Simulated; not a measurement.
The reference is GaCuSe₂ in the chalcopyrite structure (space group I-42d, No. 122; a = 5.608 Å, c = 11.096 Å). Axes: x, y, z lie along a, b, c of the conventional cell.

The values are results of plane-wave PAW DFT at the r2SCAN level (unnamed code 500 eV), no spin-orbit coupling, earlier PAW set, not measurements.

The change: uniaxial strain ε_zz = −3.32 %, all other strain components held at zero, atoms relaxed at fixed cell.

### Question
Predict the stress tensor and what it implies for the stiffness.

### Answer
Stress of the strained cell less that of the base (GPa, compression positive):
```
   2.12    0.00    0.00
   0.00    2.12    0.00
   0.00    0.00    3.37
```

Then −Δσ_ii/ε with ε = -0.0332 gives secant stiffness values (nonlinear terms included at this strain): C33 ≈ 102 GPa, C13 ≈ 64 GPa and C23 ≈ 64 GPa.

As a check, the harmonic strain energy −½ V₀ Δσ:ε is 7.6 meV/atom; the computed energy rise is 7.5 meV/atom.

Whether these cells are dynamically stable was not tested. All final runs are without spin polarisation.
